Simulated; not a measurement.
## Mg2Sn: uniaxial strain ε_zz = +0.50 %

Consider Mg₂Sn (space group Fm-3m, No. 225; a = 6.818 Å; relaxed with 0.1 eV smearing). Axes: x, y, z lie along the cube axes.

It is then changed as follows: the cell is stretched by 0.50 % along z with no lateral relaxation; the atoms relax in the strained cell.

Method: PBE/PAW, no spin-orbit coupling. Settings: 15×15×15 k-points, 0.1 eV Fermi–Dirac smearing.

- Volume per atom: 26.54 Å³ (base 26.41 Å³)
- Space group: I4/mmm (No. 139) (base Fm-3m (No. 225))
- Shortest interatomic distance: 2.957 Å (base 2.952 Å)
- Energy relative to the base (free energy F): +0.1 meV/atom
- Pressure (mean of the normal stresses, compression positive): -0.2 GPa (base 0.0 GPa)
- Band gap: zero (base zero)
- Stress (xx, yy, zz, yz, xz, xy; compression positive): (-0.1, -0.1, -0.3, 0.0, 0.0, 0.0) GPa

Final structure:

```
Mg2Sn
1.0
    0.00000     3.40879     3.42584
    3.40879     0.00000     3.42584
    3.40879     3.40879     0.00000
Mg Sn
2 1
Cartesian
  1.70440   1.70440   1.71292
  5.11319   5.11319   5.13875
  0.00000   0.00000   0.00000
```

Whether these cells are dynamically stable was not tested.
